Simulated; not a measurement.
We look at the formation energy of the neutral Ti_Si in Si3N4 (Fd-3m). Reaction: Ti (hcp) + 8 Si3N4 (Fd-3m) → cell A + Si (diamond).

Cell A: a supercell of 56 sites of Si3N4 (Fd-3m) with Ti on a Si site (6 N at 2.00 Å); the host is a structure built by hand that this text hasn't matched to a measured one; spin state with PBE: run without spin, k-point mesh 3×3×3.
```
CELL_PARAMETERS angstrom
      7.78930     0.00000     0.00000
      0.00000     7.78930     0.00000
      0.00000     0.00000     7.78930
ATOMIC_POSITIONS crystal
  Si 0.12500 0.62500 0.12500
  Si 0.12500 0.87546 0.37454
  Si 0.37306 0.62510 0.37306
  Si 0.37454 0.87546 0.12500
  Si 0.24965 0.24965 0.24965
  Si 0.49931 0.00343 0.49931
  Si 0.12500 0.12500 0.62500
  Si 0.12500 0.37454 0.87546
  Si 0.37454 0.12500 0.87546
  Si 0.37306 0.37306 0.62510
  Si 0.24657 0.75069 0.75069
  Si 0.49931 0.49931 0.00343
  Ti 0.62500 0.62500 0.62500
  Si 0.62490 0.87694 0.87694
  Si 0.87694 0.62490 0.87694
  Si 0.87694 0.87694 0.62490
  Si 0.75069 0.24657 0.75069
  Si 0.00035 0.00035 0.00035
  Si 0.62500 0.12500 0.12500
  Si 0.62510 0.37306 0.37306
  Si 0.87546 0.12500 0.37454
  Si 0.87546 0.37454 0.12500
  Si 0.75069 0.75069 0.24657
  Si 0.00343 0.49931 0.49931
  N  0.36755 0.86781 0.36755
  N  0.86803 0.13230 0.13230
  N  0.13230 0.86803 0.13230
  N  0.63254 0.13213 0.36539
  N  0.38264 0.38264 0.38264
  N  0.38197 0.11770 0.11770
  N  0.11770 0.38197 0.11770
  N  0.11770 0.11770 0.38197
  N  0.36755 0.36755 0.86781
  N  0.88163 0.63385 0.63385
  N  0.13213 0.36539 0.63254
  N  0.63385 0.63385 0.88163
  N  0.38219 0.88245 0.88245
  N  0.36837 0.61615 0.61615
  N  0.11787 0.88461 0.61746
  N  0.11787 0.61746 0.88461
  N  0.86736 0.86736 0.86736
  N  0.36539 0.13213 0.63254
  N  0.63385 0.88163 0.63385
  N  0.13230 0.13230 0.86803
  N  0.88245 0.38219 0.88245
  N  0.88461 0.11787 0.61746
  N  0.61615 0.36837 0.61615
  N  0.61746 0.11787 0.88461
  N  0.86781 0.36755 0.36755
  N  0.36539 0.63254 0.13213
  N  0.63254 0.36539 0.13213
  N  0.13213 0.63254 0.36539
  N  0.88245 0.88245 0.38219
  N  0.88461 0.61746 0.11787
  N  0.61746 0.88461 0.11787
  N  0.61615 0.61615 0.36837
```

Reference: Si (diamond, Fd-3m), 2 atoms in the cell, k-point mesh 10×10×10 on the run's own vectors. Conventional cell: a = b = c = 5.470 Å, α = β = γ = 90.00°.

Reference: Ti (hcp, P6₃/mmc), 2 atoms in the cell; spin state with PBE: run without spin, k-point mesh 24×24×14 on the run's own vectors. Conventional cell: a = b = 2.940 Å, c = 4.654 Å, α = β = 90.00°, γ = 120.00°.

Reference: Si3N4 (Fd-3m), 56 atoms in the cell, a perfect crystal on lattice vectors that match the other cells'; this is a structure built by hand that this text hasn't matched to a measured one, k-point mesh 3×3×3 on the run's own vectors.

Computed with an electronic-structure code (plane waves, PAW), the program's default PAW set, cutoff 420 eV. The structures are at rest with PBE, within the held lattices; other levels are single points on them. HSE06 runs on coarser k-point meshes, mended by the PBE difference between the two meshes. Some cells are metallic or hold partly filled levels, where a hybrid on a coarse mesh is less sure. Neutral cells; Fermi-Dirac smearing of at most 0.10 eV in the solids, energies taken to zero width. The lattices are those relaxed with PBE, so at other levels the solids can be strained, which adds to the spread. Larger cells are relaxed from a start prepared with the learned potential CHGNet, on a coarser mesh till forces fall under 0.03 eV/Å, which some starts already meet. A dispersion term (D3(BJ), or D4 for r2SCAN) was computed beside these levels and is taken off wherever the name lacks it. No zero-point or thermal terms. Cells are local rest points, mostly with their start's symmetry. Values are for these cell sizes. Mesh and cell size may move defect energies by 0.1 eV or more. The value holds for the reservoirs listed; other chemical potentials shift it. Cell A has symmetry R-3m and got no random move, so less symmetric positions, which may lie lower, weren't tried.

**Question.** What is the computed value (PBE)?

**Answer.** 0.35 eV, for Ti (hcp) + 8 Si3N4 (Fd-3m) → cell A + Si (diamond).

**Question.** How does the value move with the functional?

**Answer.** 
```csv
Functional,value (eV),less PBE
HSE06,-0.08,-0.43
```

The levels span 0.43 eV, from HSE06 (-0.08) to PBE (0.35). They disagree on the sign.

The program is a code for electronic structure.
